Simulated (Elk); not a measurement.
Elk on ErCuSn (P6_3mc, 6 atoms in the cell)

A self-consistent loop that failed, and attempts to fix it. Method: DFT, LDA (PW92), all-electron FP-LAPW, Elk's shipped species files, default APW+lo basis.

This input was run:

```
tasks
  0

spinpol
  .true.

reducebf
  0.8

rmtscf
  0.95

stype
  0

swidth
  0.00734986

maxscl
  100

avec
    8.4635731334   -0.0000000110    0.0000000000
   -4.2317865572    7.3296693458    0.0000000000
    0.0000000000    0.0000000000   13.6249064613

sppath
  './'

atoms
  3
  'Er.in'
  2
  0.0000000000  0.0000000000  0.4979600000    0.0 0.0 -1.5
  0.0000000000  0.0000000000  0.9979600000    0.0 0.0 -1.5
  'Cu.in'
  2
  0.3333333333  0.6666666667  0.8266100000    0.0 0.0 0.0
  0.6666666667  0.3333333333  0.3266100000    0.0 0.0 0.0
  'Sn.in'
  2
  0.3333333333  0.6666666667  0.2284300000    0.0 0.0 0.0
  0.6666666667  0.3333333333  0.7284300000    0.0 0.0 0.0

ngridk
  4 4 2
```

The program printed (abridged):

```
│ Self-consistent loop started │
│ Loop number : 1 │
 total energy                :     -41286.7628140
 total moment                :    14.75002981
│ Loop number : 2 │
 total energy                :     -41314.4014834
 total moment                :    14.54439688
RMS change in Kohn-Sham potential (target) :    2.436358254     (  0.1000000000E-05)
Absolute change in total energy (target)   :    27.63866945     (  0.1000000000E-03)
│ Loop number : 3 │
 total energy                :     -41862.6902820
 total moment                :    5.692185157
RMS change in Kohn-Sham potential (target) :   0.4867493144     (  0.1000000000E-05)
Absolute change in total energy (target)   :    555.1984660     (  0.1000000000E-03)
│ Loop number : 4 │
   [... lines left out ...]
Absolute change in total energy (target)   :   0.2585456386E-03 (  0.1000000000E-03)
│ Loop number : 98 │
 total energy                :     -41835.5317469
 total moment                :    5.410024916
RMS change in Kohn-Sham potential (target) :   0.6837062136E-05 (  0.1000000000E-05)
Absolute change in total energy (target)   :   0.1290031869E-03 (  0.1000000000E-03)
│ Loop number : 99 │
 total energy                :     -41835.5291822
 total moment                :    5.410055585
RMS change in Kohn-Sham potential (target) :   0.6045037160E-05 (  0.1000000000E-05)
Absolute change in total energy (target)   :   0.2532510545E-02 (  0.1000000000E-03)
│ Loop number : 100 │
Reached self-consistent loops maximum

Energies :
 Fermi                       :     0.249893475898
 xc effective B-field        :    -0.181329061219
 external B-field            :      0.00000000000
 total energy                :     -41835.5322198
 (external B-field energy excluded from total)

Density of states at Fermi energy :    704.8817930
 (states/Hartree/unit cell)

Estimated indirect band gap :   0.3316707468E-03
   [... lines left out ...]
Estimated direct band gap   :   0.9801295174E-03
   [... lines left out ...]
   atom    1                 :    27.97431913     (  0.3214789155E-03)
   atom    2                 :    27.97431913     (  0.3214789155E-03)
  species :    3 (Sn)
   atom    1                 :    47.99910942     (  0.1493150803E-03)
   atom    2                 :    47.99910942     (  0.1493150803E-03)
 total in muffin-tins        :    284.0968893
 total calculated charge     :    293.9811995
 total charge                :    294.0000000
 error                       :   0.1880053992E-01

Moments :
 interstitial                :   0.2278953102
 muffin-tins
  species :    1 (Er)
   atom    1                 :    2.526278876
   atom    2                 :    2.526278876
  species :    2 (Cu)
   atom    1                 :   0.3118071490E-01
   atom    2                 :   0.3118071490E-01
  species :    3 (Sn)
   atom    1                 :   0.3361604400E-01
   atom    2                 :   0.3361604400E-01
 total in muffin-tins        :    5.182151270
 total moment                :    5.410046581

│ Self-consistent loop stopped │
```

### Question
Which changes of the SCF settings fix it?

### Answer
This is not unique; one that fits is Convergence came with: stype: 0 → default.

| change | ending | iterations | energy (eV/atom) | net moment (μB/atom) |
|---|---|---|---|---|
| rmtscf: 0.95 → 0.86 | not converged | 100 | – | – |
| mixsdb: default → 8 | not converged | 100 | – | – |
| rmtscf: 0.95 → default; mrmtav: default → 1 | not converged | 100 | – | – |
| mixtype: default → 1; beta0: default → 0.1 | not converged | 100 | – | – |
| stype: 0 → default | converged | 48 | -189734.0688 | 0.86 |

The starting cell comes from a database of computed structures (which also holds hypothetical and non-ambient phases and stackings), without a prior relaxation at this level. Spin-orbit coupling is off. Only parallel Er moments were tried. Plain LDA without a U puts the partly filled Er 4f shell at the Fermi level, so the energy and moment show how the loop ends and aren't a reliable description of the compound. The default stype is Fermi-Dirac smearing, which at the same swidth spreads the occupations further than the Gaussian of stype 0.
